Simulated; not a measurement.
Given:

End structure of the (210) surface of cubic ZrO2 (a high-symmetry phase, unstable at 0 K and held by its symmetry) in its 1x1 cell (cut with top plane Zr, bottom plane Zr), relaxed from an ideal cut (the real face may reconstruct), outermost plane spacing 0.57 Å in the ideal cut (one of several cuts of this face), with 1 Zr a cell over the bulk's ratio:

```yaml
crystal:
  lattice:
    - [5.11601, 0.00000, 0.00000]
    - [-2.55800, 5.71987, 0.00000]
    - [0.00000, 0.00000, 27.50000]
  atoms:
    - { symbol: Zr, position: [0.33556, 0.67112, 0.30564] }
    - { symbol: O, position: [0.72621, 0.93667, 0.30906] }
    - { symbol: O, position: [0.21042, 0.93665, 0.30906] }
    - { symbol: Zr, position: [0.58462, 0.16925, 0.34289] }
    - { symbol: O, position: [0.98286, 0.48357, 0.34691] }
    - { symbol: O, position: [0.50075, 0.48360, 0.34691] }
    - { symbol: Zr, position: [0.90736, 0.81474, 0.37196] }
    - { symbol: O, position: [0.29549, 0.10518, 0.39902] }
    - { symbol: O, position: [0.80967, 0.10516, 0.39902] }
    - { symbol: Zr, position: [0.21249, 0.42500, 0.41376] }
    - { symbol: O, position: [0.60335, 0.69684, 0.43611] }
    - { symbol: O, position: [0.09349, 0.69686, 0.43611] }
    - { symbol: Zr, position: [0.49793, 0.99586, 0.46118] }
    - { symbol: O, position: [0.90229, 0.30411, 0.48008] }
    - { symbol: O, position: [0.40186, 0.30410, 0.48008] }
    - { symbol: Zr, position: [0.80000, 0.60000, 0.50000] }
    - { symbol: O, position: [0.19815, 0.89589, 0.51992] }
    - { symbol: O, position: [0.69774, 0.89590, 0.51992] }
    - { symbol: Zr, position: [0.10208, 0.20414, 0.53882] }
    - { symbol: O, position: [0.50652, 0.50315, 0.56389] }
    - { symbol: O, position: [0.99664, 0.50315, 0.56389] }
    - { symbol: Zr, position: [0.38750, 0.77500, 0.58624] }
    - { symbol: O, position: [0.79032, 0.09483, 0.60098] }
    - { symbol: O, position: [0.30450, 0.09482, 0.60098] }
    - { symbol: Zr, position: [0.69264, 0.38526, 0.62804] }
    - { symbol: O, position: [0.09925, 0.71641, 0.65309] }
    - { symbol: O, position: [0.61713, 0.71643, 0.65309] }
    - { symbol: Zr, position: [0.01538, 0.03075, 0.65711] }
    - { symbol: O, position: [0.38957, 0.26335, 0.69094] }
    - { symbol: O, position: [0.87379, 0.26333, 0.69094] }
    - { symbol: Zr, position: [0.26443, 0.52887, 0.69436] }
```

Set-up: 31 atoms, O20Zr11, 11.4 Å thick at the start; mesh 6x5x1; 0.025 eV smearing; dipole correction on; all atoms relaxed; held to the part of the start's symmetry that mesh and held atoms allow; no spin, no spin-orbit, no U.

Question: What ionisation potential (bulk valence edge below the top vacuum level) does PBE give?

Answer: 6.07 eV

Question: Give the electron affinity (the ionisation potential less the bulk band gap) at the level PBE.

Answer: 2.75 eV

Question: Estimate the highest filled level below the top vacuum level that PBE returns for this input.

Answer: 3.37 eV

Question: Estimate the gap of the slab on its k-mesh that PBE returns for this input.

Answer: 0.39 eV
